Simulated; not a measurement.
The reference is KNbO$_{3}$ (space group P4mm, No. 99; a = 3.975 Å, c = 4.110 Å).

Calculations: DFT with r2SCAN, PAW potentials and a 500 eV plane-wave cutoff, without spin-orbit coupling, earlier PAW set.

For the base:

```
Item                             Value
-----------------------------  -------
Shortest interatomic distance  1.843 Å
```

Modification: a hydrostatic pressure of 9 GPa.

Problem. What happens to the shortest interatomic distance and mean gap deformation potential ΔEg/Δln V?

Solution. The shortest interatomic distance rises by 0.0305 Å to 1.874 Å; the mean gap deformation potential ΔEg/Δln V is -1.2 eV.

Load acts through the strain it causes; cell and atoms are relaxed under it. No phonon test of stability was made. Competing high-pressure phases were not computed. This is not the structure that KNbO3 has at room temperature and ambient pressure.
